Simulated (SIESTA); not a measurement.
How far to go with shifted k-point meshes: Lu (P-3m1, 2 atoms in the cell)

```
Lu
1.0
    1.74125    -3.01593     0.00000
    1.74125     3.01593     0.00000
    0.00000     0.00000     5.52225
Lu
2
Direct
  0.33333   0.66667   0.25905
  0.66667   0.33333   0.75000
```

Method of the run: GGA PBE, numerical atomic orbitals DZP, PseudoDojo PBE standard norm-conserving potentials (rewritten from UPF to PSML) run with SIESTA.

Base settings: XC.functional = GGA; XC.authors = PBE; potentials = PseudoDojo PBE standard; PAO.BasisSize = DZP; PAO.EnergyShift = 0.01 Ry; MeshCutoff = 400 Ry; kgrid.MonkhorstPack = 5 5 3; OccupationFunction = MP; OccupationMPOrder = 0; ElectronicTemperature = 100 meV.

Only quantities that move along the ladder and can be compared are tabulated.

The starting cell has typed, rounded lattice constants, without a prior relaxation at this level. Its lattice was rescaled by up to half a per cent. One atom was moved a little off its site on purpose. Values carry the incompleteness of an atom-centred basis. Without a gap this mesh is coarse (it stands for a supercell whose shortest vector is 17 Å).

Steps (kgrid.MonkhorstPack): 2 2 1 shifted by 0.5 0.5 0.5; 3 3 2 shifted by 0.5 0.5 0.5; 4 4 3 shifted by 0.5 0.5 0.5; 6 6 3 shifted by 0.5 0.5 0.5; 7 7 4 shifted by 0.5 0.5 0.5; 9 9 5 shifted by 0.5 0.5 0.5; 12 12 7 shifted by 0.5 0.5 0.5; 14 14 8 shifted by 0.5 0.5 0.5; 17 17 10 shifted by 0.5 0.5 0.5; 21 21 12 shifted by 0.5 0.5 0.5; 24 24 13 shifted by 0.5 0.5 0.5.

Question: What is the coarsest kgrid.MonkhorstPack that holds the pressure within 0.2 GPa of the last step, with all finer ones?

Answer: 4 4 3 shifted by 0.5 0.5 0.5; the step before is off by 0.70 GPa.

Question: What is the coarsest kgrid.MonkhorstPack that holds the forces within 0.02 eV/Å of the last step, with all finer ones?

Answer: 9 9 5 shifted by 0.5 0.5 0.5; the step before is off by 0.021 eV/Å.

Question: What is the coarsest kgrid.MonkhorstPack that holds the free energy within 5 meV/atom of the last step, with all finer ones?

Answer: 7 7 4 shifted by 0.5 0.5 0.5; the step before is off by 11 meV/atom.

| kgrid.MonkhorstPack | free energy less the last step's (meV/atom) | pressure (GPa) | largest difference of a force vector from the last step's (eV/Å) |
|---|---|---|---|
| 2 2 1 shifted by 0.5 0.5 0.5 | 243.31 | 11.00 | 0.765 |
| 3 3 2 shifted by 0.5 0.5 0.5 | -21.75 | 0.59 | 0.108 |
| 4 4 3 shifted by 0.5 0.5 0.5 | -4.22 | 1.26 | 0.082 |
| 6 6 3 shifted by 0.5 0.5 0.5 | -10.62 | 1.28 | 0.013 |
| 7 7 4 shifted by 0.5 0.5 0.5 | 3.83 | 1.33 | 0.021 |
| 9 9 5 shifted by 0.5 0.5 0.5 | -1.41 | 1.18 | 0.005 |
| 12 12 7 shifted by 0.5 0.5 0.5 | -0.20 | 1.26 | 0.002 |
| 14 14 8 shifted by 0.5 0.5 0.5 | 0.03 | 1.29 | 0.002 |
| 17 17 10 shifted by 0.5 0.5 0.5 | -0.07 | 1.28 | 0.001 |
| 21 21 12 shifted by 0.5 0.5 0.5 | -0.02 | 1.29 | 0.000 |
| 24 24 13 shifted by 0.5 0.5 0.5 | 0.00 | 1.29 | 0.000 |
